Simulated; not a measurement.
## SnS2: pressure series

Start from SnS₂ in the CdI2 type structure (space group P-3m1, No. 164; a = 3.626 Å, c = 5.574 Å; layered, stacked along the Cartesian z axis).

Cell and atoms are relaxed at each pressure. Band edges given as k = (…) are points of the Γ-centred 11 × 11 × 6 mesh, so they are located only to within its spacing; this mesh has no points at 0.5 along the first two axes, on the zone boundary.

The values are results of plane-wave PAW DFT at the PBEsol-D3(BJ) level (unnamed code 420 eV), scalar-relativistic without spin-orbit coupling, earlier PAW set, not measurements.

| case | gap character | width of the top valence band | density |
|---|---|---|---|
| base | indirect, K–Γ (87 % along) → k = (0, 0.455, 1/3) in the run's primitive reciprocal basis | 2.13 eV | 4.78 g/cm³ |
| pressure −2 GPa | indirect, k = (0.091, 0.091, 0) in the run's primitive reciprocal basis → k = (0, 0.455, 1/3) in the run's primitive reciprocal basis | 1.28 eV | … |
| pressure −1 GPa | indirect, K–Γ (87 % along) → k = (0, 0.455, 1/3) in the run's primitive reciprocal basis | 1.81 eV | 4.64 g/cm³ |
| pressure 0.3 GPa | indirect, K–Γ (87 % along) → k = (0, 0.455, 1/3) in the run's primitive reciprocal basis | … | 4.82 g/cm³ |
| pressure 0.7 GPa | indirect, K–Γ (87 % along) → k = (0, 0.455, 1/3) in the run's primitive reciprocal basis | 2.30 eV | … |
| pressure 1.5 GPa | indirect, K–Γ (87 % along) → k = (0, 0.455, 1/3) in the run's primitive reciprocal basis | 2.48 eV | 4.95 g/cm³ |

### Question
What belongs in the blanks?

### Answer

- pressure −2 GPa, density: 4.38 g/cm³
- pressure 0.3 GPa, width of the top valence band: 2.20 eV
- pressure 0.7 GPa, density: 4.87 g/cm³

Load acts through the strain it causes; cell and atoms are relaxed under it. Whether these cells are dynamically stable was not tested.
